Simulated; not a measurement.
The parent structure is ScAl$_{3}$ in the Cu3Au type structure (space group Pm-3m, No. 221; a = 4.107 Å; relaxed with 0.1 eV smearing). Axes: x, y, z lie along the cube axes.

(Cell as relaxed with PBE.)

Levels (PAW, earlier PAW set): PBE (420 eV, no spin-orbit coupling); r2SCAN (500 eV, spin-orbit coupling left out).

Each level relaxes its own structure.

| base | PBE | r2SCAN |
|---|---|---|
| volume per atom | 17.31 Å³ | 17.07 Å³ |
| lattice parameter a | 7.760 bohr | 7.723 bohr |
| band gap | zero | zero |

Modification: strain tensor (xx, yy, zz, yz, xz, xy) = (−0.58, +0.94, +2.93, +0.63, +0.87, −1.65) %; the atoms relax in the strained cell.

```csv
quantity,PBE,r2SCAN
"pressure (mean of the normal stresses, compression positive)",-2.4 GPa,-2.6 GPa
energy relative to the base (free energy F),+15 meV/atom,+16 meV/atom
shortest interatomic distance,5.407 bohr,5.381 bohr
band gap,zero,zero
```

PBE's pressure lies 0.2 GPa above r2SCAN's; PBE's energy relative to the base lies 1.7 meV/atom below r2SCAN's; PBE's shortest interatomic distance lies 0.026 bohr above r2SCAN's (0.5 %); the two agree on the band gap. Neither level is exact; r2SCAN is the comparison here, not a measurement.

No phonon test of stability was made. The final runs are not spin-polarised.
